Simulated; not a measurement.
The reference is VZn2N3 (space group Cmc2_1, No. 36; a = 9.431 Å, b = 5.523 Å, c = 5.219 Å; a cell from a computed database, its experimental status unchecked).

All numbers come from Kohn–Sham DFT with the PBEsol functional, run with PAW and 420 eV plane waves, scalar-relativistic without spin-orbit coupling.

Before the change:

The pressure is 0.00 GPa and the smallest direct gap comes out as 1.36 eV.

Now apply this change: an isotropic linear strain of −3.16 %; the atoms relax in the strained cell.

**Question.** How does this affect the largest internal atomic displacement, pressure, smallest direct gap and mean gap deformation potential ΔEg/Δln V?

**Answer.** The largest internal atomic displacement is 0.033 Å; the pressure (mean of the normal stresses, compression positive) goes from zero to 20.27 GPa; the smallest direct gap falls by 0.04 eV (1.36 eV → 1.32 eV); the mean gap deformation potential ΔEg/Δln V comes out as +0.5 eV.

Whether these cells are dynamically stable was not tested. Seeded moments were not kept for the base. All final runs are without spin polarisation.
